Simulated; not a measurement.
Start of a relaxation of BaTiO3/SrSnO3 cubic perovskite (001) superlattice Ba4Sn3Sr4Ti5O24 on SrTiO3, with like interfaces (BaTiO3 and SrSnO3 held in this type, which need not be the stable form; untilted and non-polar, as the cell's symmetry holds it, where a distortion can lie lower):

```yaml
crystal:
  lattice:
    - [3.93647, 0.00000, 0.00000]
    - [0.00000, 3.93647, 0.00000]
    - [0.00000, 0.00000, 33.26671]
  atoms:
    - { symbol: Ba, position: [0.00000, 0.00000, 0.06172] }
    - { symbol: O, position: [0.50000, 0.50000, 0.06172] }
    - { symbol: Ti, position: [0.50000, 0.50000, 0.12344] }
    - { symbol: O, position: [0.50000, 0.00000, 0.12344] }
    - { symbol: O, position: [0.00000, 0.50000, 0.12344] }
    - { symbol: Ba, position: [0.00000, 0.00000, 0.18515] }
    - { symbol: O, position: [0.50000, 0.50000, 0.18515] }
    - { symbol: Ti, position: [0.50000, 0.50000, 0.24687] }
    - { symbol: O, position: [0.50000, 0.00000, 0.24687] }
    - { symbol: O, position: [0.00000, 0.50000, 0.24687] }
    - { symbol: Ba, position: [0.00000, 0.00000, 0.30859] }
    - { symbol: O, position: [0.50000, 0.50000, 0.30859] }
    - { symbol: Ti, position: [0.50000, 0.50000, 0.37031] }
    - { symbol: O, position: [0.50000, 0.00000, 0.37031] }
    - { symbol: O, position: [0.00000, 0.50000, 0.37031] }
    - { symbol: Ba, position: [0.00000, 0.00000, 0.43203] }
    - { symbol: O, position: [0.50000, 0.50000, 0.43203] }
    - { symbol: Ti, position: [0.50000, 0.50000, 0.49375] }
    - { symbol: O, position: [0.50000, 0.00000, 0.49375] }
    - { symbol: O, position: [0.00000, 0.50000, 0.49375] }
    - { symbol: Sr, position: [0.00000, 0.00000, 0.55636] }
    - { symbol: O, position: [0.50000, 0.50000, 0.55636] }
    - { symbol: Sn, position: [0.50000, 0.50000, 0.61986] }
    - { symbol: O, position: [0.50000, 0.00000, 0.61986] }
    - { symbol: O, position: [0.00000, 0.50000, 0.61986] }
    - { symbol: Sr, position: [0.00000, 0.00000, 0.68337] }
    - { symbol: O, position: [0.50000, 0.50000, 0.68337] }
    - { symbol: Sn, position: [0.50000, 0.50000, 0.74687] }
    - { symbol: O, position: [0.50000, 0.00000, 0.74687] }
    - { symbol: O, position: [0.00000, 0.50000, 0.74687] }
    - { symbol: Sr, position: [0.00000, 0.00000, 0.81038] }
    - { symbol: O, position: [0.50000, 0.50000, 0.81038] }
    - { symbol: Sn, position: [0.50000, 0.50000, 0.87388] }
    - { symbol: O, position: [0.50000, 0.00000, 0.87388] }
    - { symbol: O, position: [0.00000, 0.50000, 0.87388] }
    - { symbol: Sr, position: [0.00000, 0.00000, 0.93739] }
    - { symbol: O, position: [0.50000, 0.50000, 0.93739] }
    - { symbol: Ti, position: [0.50000, 0.50000, 0.00000] }
    - { symbol: O, position: [0.50000, 0.00000, 0.00000] }
    - { symbol: O, position: [0.00000, 0.50000, 0.00000] }
```

These are PBE (plane waves to 420 eV, PAW) values and carry that method's errors. Spin–orbit coupling is left out; the runs are not spin-polarised. Its k-point mesh 6×6×1, Fermi–Dirac width 0.01 eV.

Held fixed: cell quantities a, b, angles; free forces relaxed under 0.02 eV/Å.

Task: What does it relax into, and how much energy is released?

Result: The energy falls by 0.202 eV, and the end has space group P4/mmm, which the start had and the run cannot lower.

```yaml
crystal:
  lattice:
    - [3.93647, 0.00000, 0.00000]
    - [0.00000, 3.93647, 0.00000]
    - [0.00000, 0.00000, 32.91296]
  atoms:
    - { symbol: Ba, position: [0.00000, 0.00000, 0.06084] }
    - { symbol: O, position: [0.50000, 0.50000, 0.06084] }
    - { symbol: Ti, position: [0.50000, 0.50000, 0.12271] }
    - { symbol: O, position: [0.50000, 0.00000, 0.12273] }
    - { symbol: O, position: [0.00000, 0.50000, 0.12273] }
    - { symbol: Ba, position: [0.00000, 0.00000, 0.18486] }
    - { symbol: O, position: [0.50000, 0.50000, 0.18484] }
    - { symbol: Ti, position: [0.50000, 0.50000, 0.24687] }
    - { symbol: O, position: [0.50000, 0.00000, 0.24687] }
    - { symbol: O, position: [0.00000, 0.50000, 0.24687] }
    - { symbol: Ba, position: [0.00000, 0.00000, 0.30889] }
    - { symbol: O, position: [0.50000, 0.50000, 0.30891] }
    - { symbol: Ti, position: [0.50000, 0.50000, 0.37103] }
    - { symbol: O, position: [0.50000, 0.00000, 0.37102] }
    - { symbol: O, position: [0.00000, 0.50000, 0.37102] }
    - { symbol: Ba, position: [0.00000, 0.00000, 0.43291] }
    - { symbol: O, position: [0.50000, 0.50000, 0.43291] }
    - { symbol: Ti, position: [0.50000, 0.50000, 0.49537] }
    - { symbol: O, position: [0.50000, 0.00000, 0.49582] }
    - { symbol: O, position: [0.00000, 0.50000, 0.49582] }
    - { symbol: Sr, position: [0.00000, 0.00000, 0.55404] }
    - { symbol: O, position: [0.50000, 0.50000, 0.55458] }
    - { symbol: Sn, position: [0.50000, 0.50000, 0.61890] }
    - { symbol: O, position: [0.50000, 0.00000, 0.61867] }
    - { symbol: O, position: [0.00000, 0.50000, 0.61867] }
    - { symbol: Sr, position: [0.00000, 0.00000, 0.68273] }
    - { symbol: O, position: [0.50000, 0.50000, 0.68284] }
    - { symbol: Sn, position: [0.50000, 0.50000, 0.74687] }
    - { symbol: O, position: [0.50000, 0.00000, 0.74687] }
    - { symbol: O, position: [0.00000, 0.50000, 0.74687] }
    - { symbol: Sr, position: [0.00000, 0.00000, 0.81102] }
    - { symbol: O, position: [0.50000, 0.50000, 0.81091] }
    - { symbol: Sn, position: [0.50000, 0.50000, 0.87485] }
    - { symbol: O, position: [0.50000, 0.00000, 0.87508] }
    - { symbol: O, position: [0.00000, 0.50000, 0.87508] }
    - { symbol: Sr, position: [0.00000, 0.00000, 0.93970] }
    - { symbol: O, position: [0.50000, 0.50000, 0.93916] }
    - { symbol: Ti, position: [0.50000, 0.50000, 0.99837] }
    - { symbol: O, position: [0.50000, 0.00000, 0.99793] }
    - { symbol: O, position: [0.00000, 0.50000, 0.99793] }
```
